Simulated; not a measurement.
A structure of (AlN)3/(GaN)5 wurtzite (10-10) superlattice on AlN off equilibrium:

```xyz
32
Lattice="3.1302 0.0000 0.0000 0.0000 5.0182 0.0000 0.0000 0.0000 22.4181" Properties=species:S:1:pos:R:3 pbc="T T T"
Al     0.0000     0.0000     0.0000
N      0.0000     1.8868     0.0000
Al     1.5651     2.5091     0.9036
N      1.5651     4.3959     0.9036
Al     1.5651     0.0000     2.7109
N      1.5651     1.8868     2.7109
Al     0.0000     2.5091     3.6145
N      0.0000     4.3959     3.6145
Al     0.0000     0.0000     5.4218
N      0.0000     1.8868     5.4218
Al     1.5651     2.5091     6.3254
N      1.5651     4.3959     6.3254
Ga     1.5651     0.0000     8.1814
N      1.5651     1.8868     8.1814
Ga     0.0000     2.5091     9.1337
N      0.0000     4.3959     9.1337
Ga     0.0000     0.0000    11.0385
N      0.0000     1.8868    11.0385
Ga     1.5651     2.5091    11.9908
N      1.5651     4.3959    11.9908
Ga     1.5651     0.0000    13.8956
N      1.5651     1.8868    13.8956
Ga     0.0000     2.5091    14.8479
N      0.0000     4.3959    14.8479
Ga     0.0000     0.0000    16.7526
N      0.0000     1.8868    16.7526
Ga     1.5651     2.5091    17.7050
N      1.5651     4.3959    17.7050
Ga     1.5651     0.0000    19.6097
N      1.5651     1.8868    19.6097
Ga     0.0000     2.5091    20.5621
N      0.0000     4.3959    20.5621
```

Computed with PBE (plane waves to 420 eV, PAW). No spin–orbit coupling. Its k-point mesh 8×5×1, Fermi–Dirac width 0.01 eV.

**Question.** What forces act on the atoms (eV/Å, in the order given), and what is the pressure?

**Answer.** 
```
atom     Fx      Fy      Fz
----  -----  ------  ------
Al1   0.000  -0.369  -0.502
N2    0.000   0.070   0.466
Al3   0.000  -0.362  -0.150
N4    0.000   0.321  -0.087
Al5   0.000  -0.350  -0.003
N6    0.000   0.349   0.012
Al7   0.000  -0.350   0.003
N8    0.000   0.349  -0.012
Al9   0.000  -0.362   0.150
N10   0.000   0.321   0.087
Al11  0.000  -0.369   0.502
N12   0.000   0.070  -0.466
Ga13  0.000  -0.572   0.136
N14   0.000   0.879  -0.873
Ga15  0.000  -0.598   0.502
N16   0.000   0.634   0.539
Ga17  0.000  -0.614  -0.378
N18   0.000   0.609  -0.468
Ga19  0.000  -0.599   0.374
N20   0.000   0.604   0.457
Ga21  0.000  -0.603  -0.374
N22   0.000   0.602  -0.454
Ga23  0.000  -0.603   0.374
N24   0.000   0.602   0.454
Ga25  0.000  -0.599  -0.374
N26   0.000   0.604  -0.457
Ga27  0.000  -0.614   0.378
N28   0.000   0.609   0.468
Ga29  0.000  -0.598  -0.502
N30   0.000   0.634  -0.539
Ga31  0.000  -0.572  -0.136
N32   0.000   0.879   0.873
```

Pressure: 6.33 GPa.
